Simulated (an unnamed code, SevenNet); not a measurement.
## α-phase Li3N: properties by level of theory

Reference values: lattice parameter c 3.866 Å (measured, temperature not stated, no zero-point or thermal correction; as tabulated in "Time-of-flight neutron diffraction study of Li3N at high temperature  Sample …).

| level (code) | equilibrium lattice constant a (Å) | c axis length (Å) |
|---|---|---|
| SevenNet-0 (SevenNet) | 3.649 | 3.890 |
| SevenNet-l3i5 (SevenNet) | 3.652 | 3.889 |
| r²SCAN-D4 (unnamed code) | 3.601 | 3.845 |

Machine-learned potentials (SevenNet-0, SevenNet-l3i5) are trained on DFT data, which may include these solids.

The unnamed code's density-functional and Hartree–Fock values are scalar-relativistic unless marked +SOC, with PAW data made under PBE.

Computed values are for the static lattice.

The unnamed code is a program for electronic structure.
